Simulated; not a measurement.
We consider cubic perovskite CsSnI3 (cubic high-temperature phase), described by PBE+SOC (plane waves, PAW).

Settings: plane-wave cutoff 520 eV, 6×6×6 k mesh, Fermi–Dirac smearing 0.01 eV, PAW data made under PBE.

Properties against volume:

```csv
V (Å³/atom),P (GPa),direct gap at Γ (eV),smallest gap on the k mesh (eV)
46.761,1.06,4.070,0.172
47.756,0.66,4.042,0.080
48.751,0.32,4.016,0.006
49.746,0.00,3.991,0.086
50.741,-0.28,3.967,0.162
51.736,-0.54,3.944,0.232
52.731,-0.77,3.921,0.297
```

The fundamental gap (0.09 eV at the equilibrium volume, with added k points) lies elsewhere than Γ–Γ.

Note: the relaxation could not lower the start's symmetry, so the cell can be a saddle point above a distorted one.
